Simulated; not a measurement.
Electronic density of states of amorphous In9Ga9Zn9O36H, density 5.87 g/cm³, on a 2×2×2 Γ-centred mesh with a Gaussian width of 0.1 eV; energies count from the Fermi level. Cell and mesh are small, so fine structure isn't converged, and the mesh breaks the strongly dispersive lower conduction band into separate peaks. The small peak at -1.30 eV is the bottom of that band at Γ, not a defect level, and the band gap lies below it. The empty stretch from -1.10 to -0.30 eV, the peak at the Fermi level and the dip at 0.30 eV are artefacts of the mesh; a dense one would give a continuous band there. These are PBE, scalar-relativistic without spin-orbit coupling (plane waves to 420 eV, PAW) values and carry that method's errors. Sampling: a 2×2×2 Γ-centred mesh; Fermi-Dirac width 0.02 eV; collinear spin, started from a total moment of 1 μB (the moments died out). The usual formal charges leave 1 electrons over, so the level spacing at the Fermi energy parts defect or band states and needn't be the band gap. Here the spare electron fills the bottom of the conduction band, and the levels at the Fermi energy are partly filled.

A CHGNet melt-quench gave the starting glass, which DFT then relaxed. O atoms were pushed apart under 1.9 Å during the dynamics, to hinder bonds among them. The hot cell started wider than the set density and was brought back towards it in steps. It is the lowest in DFT energy of 2 quenches. It is a model cell: composition and starting density were chosen by hand, and all elements were melted together. No dispersion term was used. Its density started from a set value of 5.87 and ended at 5.87 g/cm³. Cooling (nominally 440 K/ps over its main leg) ran many orders faster than in experiment, which tends to leave more defects and strain. One small periodic cell is one sample of the glass; other quenches scatter about these values. The volume was held where the preparation left it, at a PBE pressure of 2.0 GPa. Stress components on the final sampling reach 3.7 GPa.

```csv
E - EF (eV),states/(eV atom)
-12.00,0.00
-11.90,0.00
-11.80,0.00
-11.70,0.00
-11.60,0.00
-11.50,0.00
-11.40,0.00
-11.30,0.00
-11.20,0.00
-11.10,0.00
-11.00,0.00
-10.90,0.00
-10.80,0.00
-10.70,0.00
-10.60,0.00
-10.50,0.00
-10.40,0.00
-10.30,0.00
-10.20,0.00
-10.10,0.00
-10.00,0.00
-9.90,0.00
-9.80,0.00
-9.70,0.00
-9.60,0.00
-9.50,0.00
-9.40,0.00
-9.30,0.00
-9.20,0.00
-9.10,0.00
-9.00,0.01
-8.90,0.09
-8.80,0.19
-8.70,0.20
-8.60,0.25
-8.50,0.27
-8.40,0.33
-8.30,0.35
-8.20,0.29
-8.10,0.33
-8.00,0.34
-7.90,0.36
-7.80,0.46
-7.70,0.50
-7.60,0.55
-7.50,0.70
-7.40,0.87
-7.30,0.90
-7.20,0.96
-7.10,1.14
-7.00,1.31
-6.90,1.40
-6.80,1.33
-6.70,1.23
-6.60,1.25
-6.50,1.12
-6.40,0.90
-6.30,0.85
-6.20,0.79
-6.10,0.75
-6.00,0.69
-5.90,0.67
-5.80,0.66
-5.70,0.57
-5.60,0.63
-5.50,0.60
-5.40,0.54
-5.30,0.59
-5.20,0.58
-5.10,0.61
-5.00,0.67
-4.90,0.71
-4.80,0.68
-4.70,0.62
-4.60,0.61
-4.50,0.66
-4.40,0.65
-4.30,0.65
-4.20,0.66
-4.10,0.71
-4.00,0.76
-3.90,0.71
-3.80,0.70
-3.70,0.74
-3.60,0.75
-3.50,0.79
-3.40,0.87
-3.30,0.82
-3.20,0.84
-3.10,0.90
-3.00,0.88
-2.90,0.87
-2.80,0.91
-2.70,0.90
-2.60,0.81
-2.50,0.76
-2.40,0.75
-2.30,0.57
-2.20,0.35
-2.10,0.24
-2.00,0.11
-1.90,0.01
-1.80,0.00
-1.70,0.00
-1.60,0.00
-1.50,0.00
-1.40,0.01
-1.30,0.02
-1.20,0.01
-1.10,0.00
-1.00,0.00
-0.90,0.00
-0.80,0.00
-0.70,0.00
-0.60,0.00
-0.50,0.00
-0.40,0.00
-0.30,0.00
-0.20,0.02
-0.10,0.06
0.00,0.08
0.10,0.06
0.20,0.01
0.30,0.00
0.40,0.01
0.50,0.05
0.60,0.12
0.70,0.10
0.80,0.09
0.90,0.10
1.00,0.07
1.10,0.04
1.20,0.03
1.30,0.07
1.40,0.10
1.50,0.11
1.60,0.09
1.70,0.10
1.80,0.16
1.90,0.16
2.00,0.14
2.10,0.19
2.20,0.22
2.30,0.23
2.40,0.21
2.50,0.20
2.60,0.21
2.70,0.27
2.80,0.29
2.90,0.24
3.00,0.27
3.10,0.28
3.20,0.19
3.30,0.20
3.40,0.27
3.50,0.34
3.60,0.37
3.70,0.29
3.80,0.27
3.90,0.30
4.00,0.31
4.10,0.27
4.20,0.31
4.30,0.32
4.40,0.27
4.50,0.26
4.60,0.22
4.70,0.26
4.80,0.29
4.90,0.29
5.00,0.30
5.10,0.29
5.20,0.31
5.30,0.32
5.40,0.31
5.50,0.31
5.60,0.32
5.70,0.25
5.80,0.22
5.90,0.30
6.00,0.32
6.10,0.30
6.20,0.28
6.30,0.32
6.40,0.33
```
